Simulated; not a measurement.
## Short convergence ladders for a (110) slab of SiS2 (cut from a parent of space group no. 122; 12 atoms in the cell)

```xyz
12
Lattice="5.8826 0.0000 0.0000 -5.3063 5.8543 0.0000 0.0000 0.0000 20.1866" Properties=species:S:1:pos:R:3 pbc="T T T"
S     -2.5966     4.4873     7.2606
S      0.5198     4.2942     9.2359
S      0.2316     1.3670     7.0000
S      2.9979     1.5601     8.9753
S      0.0566     1.5601    11.2113
S      3.1729     1.3670    13.1866
S     -2.4215     4.2942    10.9506
S      0.3447     4.4873    12.9259
Si     2.2780     0.7318     7.1303
Si    -3.3164     3.6590     9.1056
Si    -0.3751     3.6590    11.0809
Si     5.2194     0.7318    13.0562
```

Base method: LDA (PW92), default PAW files made with PBE (plane waves).

Base settings: basis.ecutwfc = 420 eV; kpoints.mp_grid.grid = 4 3 1; hamiltonian.xc = lda; hamiltonian.pseudopotentials = {kind: paw} (the program's default PAW files); scf.occupations.method = fermi_dirac; scf.occupations.width = 0.05 eV.

The count of work is k-points × plane waves × bands × iterations; it is no time. Core times come from one kind of shared machine, to one figure; runs under 30 s give none.

**The k-point mesh**

Only quantities that move along the ladder and can be compared are tabulated.

```tsv
kpoints.mp_grid.grid	free energy less the last step's (meV/atom)	largest difference of a force vector from the last step's (eV/Å)	count of work / last	core time / last (rough)
2 1 1	55.10	0.301	0.026	–
2 2 1	12.30	0.144	0.051	–
3 2 1	1.53	0.020	0.051	–
3 3 1	0.11	0.013	0.064	–
4 3 1	0.24	0.010	0.090	–
5 4 1	0.04	0.001	0.14	0.1
6 4 1	0.02	0.000	0.18	0.2
7 5 1	0.00	0.000	0.23	0.2
8 6 1	0.00	0.000	0.33	0.3
9 7 1	0.00	0.000	0.41	0.4
10 8 1	0.00	0.000	0.54	0.5
12 9 1	0.00	0.000	0.71	0.6
14 11 1	0.00	0.000	1.0	1
```

Coarsest kpoints.mp_grid.grid that holds the forces within 0.005 eV/Å of the last step, with all finer ones: 5 4 1, at 0.14 of the last step's count of work and about 0.1 of the last step's time; the step before is off by 0.010 eV/Å.

Coarsest kpoints.mp_grid.grid that holds the free energy within 0.5 meV/atom of the last step, with all finer ones: 3 3 1, at 0.064 of the last step's count of work; the step before is off by 1.5 meV/atom.

**The depth of the slab**

On a (110) slab of SiS2 (cut from a parent of space group no. 122; 6 atoms in the cell), and deeper slabs.

The mesh stays at the base's, so the ladder's end is converged at best in this setting alone.

Only quantities that move along the ladder and can be compared are tabulated.

```csv
atoms,gap on the mesh (eV),count of work / last,core time / last (rough)
6,0.395,0.067,–
12,0.535,0.17,–
18,0.594,0.30,0.2
24,0.600,0.52,0.3
30,0.600,0.74,0.5
36,0.600,1.0,1
```

Smallest size that holds the gap on the mesh within 0.02 eV of the last step, with all finer ones: 18, at 0.30 of the last step's count of work and about 0.2 of the last step's time; the step before is off by 0.065 eV.

On the base run: the starting cell comes from a database of computed structures (which also holds hypothetical and non-ambient phases and stackings), without a prior relaxation at this level. The slab is cut from that crystal, and its faces are unrelaxed. Its lattice was rescaled by up to half a per cent. Spin polarisation is off, though cut faces can carry moments; a gap of a slab can lie between surface states. In the base run, forces exceed 1 eV/Å. Another mesh or the band path of this cell gives a smaller gap, so this value is not converged in the mesh.

Keys are those of the program.
